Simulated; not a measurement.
# A Au slab with (111) faces (10 atoms a cell, 10 planes), at the in-plane lattice given

All values below come from PBE with D3(BJ) dispersion (plane waves to 420 eV, PAW).

Model: 10-atom slab, 12x12x1 mesh, Fermi-Dirac 0.1 eV, dipole correction, all atoms relaxed; symmetry of the start imposed; no spin, no spin-orbit, no U.

End structure:

```
CELL_PARAMETERS angstrom
      2.88400     0.00000     0.00000
     -1.44200     2.49762     0.00000
      0.00000     0.00000    38.50000
ATOMIC_POSITIONS crystal
  Au 0.00000 0.00000 0.20286
  Au 0.33333 0.66667 0.26646
  Au 0.66667 0.33333 0.32840
  Au 0.00000 0.00000 0.39026
  Au 0.33333 0.66667 0.45209
  Au 0.66667 0.33333 0.51402
  Au 0.00000 0.00000 0.57585
  Au 0.33333 0.66667 0.63771
  Au 0.66667 0.33333 0.69965
  Au 0.00000 0.00000 0.76325
```

```yaml
work_function_of_the_top_face: 5.22 eV
energy_released_by_relaxation: 0.043 eV
cost: around 4 core-minutes (rough)
```
